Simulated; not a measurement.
## Pressure series in YNi2B2C

Base system: YNi2B2C (space group I4/mmm, No. 139; non-magnetic; a cell from a computed database, its experimental status unchecked).

```
YNi2B2C
1.0
   -1.75076     1.75076     5.16503
    1.75076    -1.75076     5.16503
    1.75076     1.75076    -5.16503
Y Ni B C
1 2 2 1
Direct
  0.50000   0.50000   0.00000
  0.75000   0.25000   0.50000
  0.25000   0.75000   0.50000
  0.14446   0.14446   0.00000
  0.85554   0.85554   0.00000
  0.00000   0.00000   0.00000
```

Cell and atoms are relaxed at each pressure.

Calculations: Kohn–Sham DFT with the PBEsol functional, run with PAW and 420 eV plane waves, no spin-orbit coupling.

| pressure (GPa) | volume per atom (Å³/atom) |
|---|---|
| -2 | 10.663 |
| -1 | 10.608 |
| 0 | 10.554 |
| 0.7 | 10.518 |
| 1.5 | 10.477 |
| 3 | 10.402 |
| 5 | 10.306 |
| 7.5 | ? |
| 10 | 10.086 |

Fit the third-order Birch–Murnaghan form P(V) = (3B₀/2)[(V₀/V)^(7/3) − (V₀/V)^(5/3)]·[1 + (3/4)(B₀′ − 4)((V₀/V)^(2/3) − 1)] (squares taken in P) to the rows shown and predict the withheld row.

Least squares on the printed values gives V₀ = 10.554 Å³/atom, B₀ = 200 GPa, B₀′ = 4.3; this predicts 10.193 Å³/atom, and the run gives 10.193 Å³/atom, in agreement.

Load acts through the strain it causes; cell and atoms are relaxed under it. Stability against distortions was not tested. No other phases were tried under pressure. Starting moments died away, wholly or in part, for the base; another magnetic solution may exist. The final runs are not spin-polarised. An odd electron count without spin: YNi2B2C.
